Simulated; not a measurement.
**AgI with two functionals, uniaxial strain ε_yy = +1.23 %**

The reference is AgI in the rock salt structure (space group Fm-3m, No. 225; a = 6.158 Å; a model cell, its experimental status unchecked). Axes: x, y, z lie along the cube axes.

(Cell as relaxed with PBE.)

Levels (PAW): PBE (420 eV, no spin-orbit coupling); PBEsol (420 eV, no spin-orbit coupling).

Each level relaxes its own structure.

| base | PBE | PBEsol |
|---|---|---|
| volume per atom | 29.19 Å³ | 26.80 Å³ |
| lattice parameter a | 6.158 Å | 5.985 Å |
| band gap | 0.72 eV | 0.38 eV |

Perturbation: the cell is stretched by 1.23 % along y with no lateral relaxation, atoms relaxed at fixed cell.

```csv
quantity,PBE,PBEsol
shortest interatomic distance,3.079 Å,2.992 Å
band gap,0.71 eV,0.36 eV
energy relative to the base (free energy F),+0.6 meV/atom,+0.9 meV/atom
smallest direct gap,2.21 eV,2.40 eV
```

PBE's shortest interatomic distance lies 0.087 Å above PBEsol's (2.9 %); PBE's band gap lies 0.35 eV above PBEsol's; PBE's smallest direct gap lies 0.19 eV below PBEsol's. Neither level is exact; PBEsol is the comparison here, not a measurement.

With I present, leaving out spin-orbit coupling can change the band edges. No phonon test of stability was made. This is not the structure that AgI has at room temperature and ambient pressure.
